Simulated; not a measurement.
# Several settings converged on a (111) slab of Li2S (cut from a parent of space group no. 225; 9 atoms in the cell)

```
Li2S
1.0
    4.02443     0.00000     0.00000
    2.01221     3.48526     0.00000
    0.00000     0.00000    22.21481
Li S
6 3
Direct
  0.66667   0.66667   0.31511
  0.33333   0.33333   0.38906
  0.00000   0.00000   0.46302
  0.66667   0.66667   0.53698
  0.33333   0.33333   0.61094
  0.00000   0.00000   0.68490
  0.00000   0.00000   0.35208
  0.33333   0.33333   0.50000
  0.66667   0.66667   0.64792
```

Base method: LDA (PW92), default PAW files made with PBE (plane waves).

Base settings: basis.ecutwfc = 420 eV; kpoints.mp_grid.grid = 7 7 1; hamiltonian.xc = lda; hamiltonian.pseudopotentials = {kind: paw} (the program's default PAW files); scf.occupations.method = fermi_dirac; scf.occupations.width = 0.01 eV.

The count of work is k-points × plane waves × bands × iterations; it is no time. 

**The vacuum**

The mesh stays at the base's, so the ladder's end is converged at best in this setting alone.

Only quantities that move along the ladder and can be compared are tabulated.

```csv
vacuum between outermost atoms (Å),free energy less the last step's (meV/atom),largest difference of a force vector from the last step's (eV/Å),gap on the mesh (eV),count of work / last
3.0,-19.10,0.208,2.913,0.22
4.0,-3.56,0.048,2.540,0.28
5.0,-0.39,0.008,2.512,0.30
6.0,0.06,0.002,2.606,0.33
7.0,0.07,0.001,2.718,0.35
8.0,0.03,0.001,2.813,0.32
10.0,0.00,0.000,2.932,0.36
12.0,0.00,0.000,2.981,0.40
14.0,0.00,0.000,2.999,0.44
17.0,0.00,0.000,3.006,0.50
20.0,-0.01,0.000,3.008,0.65
25.0,-0.02,0.001,3.008,0.65
30.0,0.00,0.000,3.007,1.0
```

Smallest vacuum between outermost atoms (Å) that holds the forces within 0.005 eV/Å of the last step, with all finer ones: 6.0, at 0.33 of the last step's count of work; the step before is off by 0.008 eV/Å.

Smallest vacuum between outermost atoms (Å) that holds the gap on the mesh within 0.01 eV of the last step, with all finer ones: 14.0, at 0.44 of the last step's count of work; the step before is off by 0.026 eV.

Smallest vacuum between outermost atoms (Å) that holds the free energy within 1 meV/atom of the last step, with all finer ones: 5.0, at 0.30 of the last step's count of work; the step before is off by 3.6 meV/atom.

**The plane-wave cutoff**

The mesh stays at the base's, so the ladder's end is converged at best in this setting alone.

Only quantities that move along the ladder and can be compared are tabulated.

```tsv
basis.ecutwfc	free energy less the last step's (meV/atom)	largest difference of a force vector from the last step's (eV/Å)	gap on the mesh (eV)	count of work / last
210 eV	177.89	0.015	3.014	0.13
250 eV	42.50	0.004	3.002	0.16
295 eV	7.68	0.001	3.000	0.21
355 eV	0.90	0.000	2.999	0.28
420 eV	0.43	0.000	2.999	0.35
505 eV	0.23	0.000	2.999	0.47
630 eV	0.08	0.000	2.998	0.65
840 eV	0.00	0.000	2.998	1.0
```

Coarsest basis.ecutwfc that holds the free energy within 2 meV/atom of the last step, with all finer ones: 355 eV, at 0.28 of the last step's count of work; the step before is off by 7.7 meV/atom.

Coarsest basis.ecutwfc that holds the gap on the mesh within 0.01 eV of the last step, with all finer ones: 250 eV, at 0.16 of the last step's count of work; the step before is off by 0.016 eV.

Coarsest basis.ecutwfc that holds the forces within 0.01 eV/Å of the last step, with all finer ones: 250 eV, at 0.16 of the last step's count of work; the step before is off by 0.015 eV/Å.

**The depth of the relaxed slab**

On the (111) slab of Li2S (cut from a parent of space group no. 225; 3 atoms in the cell), and deeper slabs.

In this ladder: relax = atoms; relax.f_tol = 0.02 eV/Å.

Surface energy = (E_slab − N e_bulk)/2A, with e_bulk from the bulk crystal on its finest mesh (256 k-points); errors per atom of slab and bulk, whose meshes differ, grow with N.

The mesh stays at the base's, so the ladder's end is converged at best in this setting alone.

Only quantities that move along the ladder and can be compared are tabulated.

```tsv
atoms	surface energy (J/m²)	gap on the mesh (eV)	relaxation steps
3	0.468	3.511	4
6	0.442	3.655	4
12	0.428	3.580	5
15	0.421	3.506	5
```

Smallest size that holds the surface energy within 0.01 J/m²: not settled: the last two steps still differ by 0.007 J/m², over half the tolerance, so the ladder does not show it. From 6 atoms on, the fall is nearly linear in the number of atoms, the mark of a mismatch per atom between slab and bulk reference rather than of slow convergence with depth. The lattice was not relaxed at this level, so a slab's inner layers can gain energy by shifting along the normal, which a bulk cell held at that lattice cannot.

Smallest size that holds the gap on the mesh within 0.1 eV: not settled: the last two steps still differ by 0.074 eV, over half the tolerance, so the ladder does not show it.

On the base run: the starting cell has typed, rounded lattice constants, without a prior relaxation at this level. The slab is cut from that crystal, and its faces are unrelaxed. Its lattice was rescaled by up to half a per cent. Spin polarisation is off, though cut faces can carry moments; a gap of a slab can lie between surface states.

Keys are those of the program.
